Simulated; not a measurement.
AlAs (F-43m), PBE with spin-orbit coupling, rigid bands: Condition of this run: functional PBE, cell relaxed with it. band gap 1.41 eV, N_c = 1.83e19 cm⁻³ and N_v = 2.52e19 cm⁻³ at 300 K, conductivity masses of 0.343 mₑ (electrons) and 0.606 mₑ (holes). Take k_BT = 0.02585 eV.

What thermal injection velocity √(2k_BT/πm) limits a ballistic channel?

9.19e6 cm/s for electrons and 6.91e6 cm/s for holes, a ratio of √(m_h/m_e) = 1.33, for dilute carriers.

A film of it is 8 nm thick. Estimate the confinement energies in an infinite well.

ħ²π²/(2m t²) = 0.376 eV·nm²/(m/mₑ × t²) gives 17.1 meV for electrons and 9.70 meV for holes, so the gap would widen to about 1.44 eV. Finite barriers and nonparabolic bands lower this, and with several valleys or bands the heaviest mass along the normal sets the lowest level, not this average.

Find the intrinsic carrier density and the intrinsic Fermi level.

n_i = √(N_c N_v) exp(−E_g/2k_BT) = 2.15e19 × exp(−27.27) = 3.1e7 cm⁻³. The level lies (k_BT/2) ln(N_v/N_c) = 4 meV from mid-gap (positive towards the conduction band). Each 0.1 eV added to the gap lowers n_i by a factor of 6.9.

Rigid, parabolic bands with the computed gap; masses take one relaxation time for all states.
